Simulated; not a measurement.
**Thickness series in WS2**

Base system: WS2 in the 2H-MoS2 type structure (space group P6_3/mmc, No. 194; a = 3.154 Å, c = 12.137 Å; layered, stacked along the Cartesian z axis).

Free-standing slabs (3 atom(s) a layer) normal to the stacking axis with 15 Å of vacuum; in-plane cell relaxed.

Computed with PBE-D3(BJ), PAW, 420 eV (no SOC).

Notes on the quantities. electron mass: in plane; excess energy per area of both faces: slab less bulk energy over the cell's area: twice a surface energy; layer's space group: with vacuum.

```csv
variant,in-plane lattice parameter a,electron mass,smallest direct gap,excess energy per area of both faces,layer's space group
base,3.154 Å,–,1.83 eV,–,–
1 layer,3.159 Å,0.31 mₑ (at K),–,0.56 J/m²,P-6m2 (No. 187)
2 layers,3.157 Å,–,1.88 eV,0.58 J/m²,P-3m1 (No. 164)
3 layers,3.156 Å,0.58 mₑ (off the special points),1.85 eV,0.58 J/m²,P-6m2 (No. 187)
4 layers,3.155 Å,0.57 mₑ (off the special points),1.85 eV,0.59 J/m²,P-3m1 (No. 164)
```

Slab and bulk use different k-meshes, which limits the precision of the excess energy. Spin-orbit coupling, missing from the scalar runs, can matter with W. Effective masses come from finite differences of ±0.01 Å⁻¹. Stability against distortions was not tested. Labels are those of the standard path for the cell's own space group.
